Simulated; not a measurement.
A 32-atom cell of (Al,In)As started in the zinc blende structure, site fractions Al 0.500, In 0.500, short-range order 0.00 among the nearest mixed sites (0 is random, a negative value favours unlike neighbours), space group C2 at the end. The mixed sublattice has 16 sites.

The mixing enthalpy is taken against the end members in the zinc blende type, relaxed in the same cell and mesh.

These are PBE (plane waves to 420 eV, PAW) values and carry that method's errors. No spin–orbit coupling; PBE gaps are too small against experiment. Its k-point mesh 3×3×3, Fermi–Dirac width 0.01 eV.

```json
[
 {"cell": "AlAs", "energy at zero smearing (eV)": "-86313.852"},
 {"cell": "InAs", "energy at zero smearing (eV)": "-167271.493"},
 {"cell": "AlInAs2", "energy at zero smearing (eV)": "-126792.274"}
]
```

Q: Work out the mixing enthalpy per mixed site and the interaction parameter Ω of a regular solution.

A: With x = 8/16 of the second end member, ΔH = [-126792.274 − 8/16 × (-86313.852) − 8/16 × (-167271.493)] / 16 = 24.9 meV against the separate end members. Ω = ΔH / x(1 − x) = 100 meV.
